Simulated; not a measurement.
The parent structure is CsPbCl3 in the cubic perovskite structure (space group Pm-3m, No. 221; a = 5.7356 Å). Axes: x, y, z lie along the cube axes.

The change: strain tensor (xx, yy, zz, yz, xz, xy) = (−0.97, −0.41, −1.55, +0.35, −1.01, −0.22) %; the atoms relax in the strained cell.

Levels (PAW): PBE (420 eV, no spin-orbit coupling); PBE+SOC (420 eV, with spin-orbit coupling).

The geometry is relaxed with PBE.

| Quantity | Value |
|---|---|
| PBE gap character | direct at R |
| PBE pressure | 0.70 GPa |
| PBE lowest conduction level above the VBM at special points | R 2.06 eV; U 2.59 eV; T 2.60 eV; V 2.61 eV |

Q: Predict the gap character, pressure and lowest conduction level above the VBM at special points from PBE+SOC.

A: The gap character stays direct at R; the pressure falls by 0.10 GPa to 0.60 GPa; the lowest conduction level above the VBM at special points becomes R 0.87 eV; U 1.75 eV; T 1.75 eV; V 1.76 eV (PBE: R 2.06 eV; U 2.59 eV; T 2.60 eV; V 2.61 eV).

Single points use the geometry relaxed with PBE. The spin-orbit shifts are approximate. With Pb present, leaving out spin-orbit coupling can change the band edges. Stability against distortions was not tested. Many cubic perovskites are stable only at high temperature; tilts and polar distortions were not tested. This is not the structure that CsPbCl3 has at room temperature and ambient pressure. Labels are those of the standard path for the cell's own space group.
